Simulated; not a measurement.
# Pb: pressure series

Start from Pb in the fcc (Cu type) structure (space group Fm-3m, No. 225; a = 4.9311 Å).

Cell and atoms are relaxed at each pressure.

Computed with PBEsol (plane waves to 420 eV, PAW, scalar-relativistic without spin-orbit coupling).

Notes on the quantities. enthalpy: H = E + PV relative to the base's energy.

```csv
variant,enthalpy,shortest interatomic distance
base,–,348.7 pm
pressure −2 GPa,-0.38 eV/atom,354.0 pm
pressure −1 GPa,-0.19 eV/atom,(withheld)
pressure 3 GPa,+0.55 eV/atom,342.5 pm
pressure 7 GPa,+1.23 eV/atom,(withheld)
pressure 15 GPa,+2.52 eV/atom,326.9 pm
pressure 30 GPa,+4.70 eV/atom,(withheld)
pressure 50 GPa,+7.34 eV/atom,305.6 pm
pressure 75 GPa,+10.35 eV/atom,297.1 pm
pressure 100 GPa,+13.15 eV/atom,290.7 pm
```

Q: Some entries are withheld; estimate them.

A: 
- pressure −1 GPa, shortest interatomic distance: 351.2 pm
- pressure 7 GPa, shortest interatomic distance: 336.2 pm
- pressure 30 GPa, shortest interatomic distance: 315.5 pm

Load acts through the strain it causes; cell and atoms are relaxed under it. Stability against distortions was not tested. Measured, Pb leaves this structure (for hcp) near 14 GPa (room temperature; as listed in arXiv:1906.07825).

The program is a code for electronic structure.
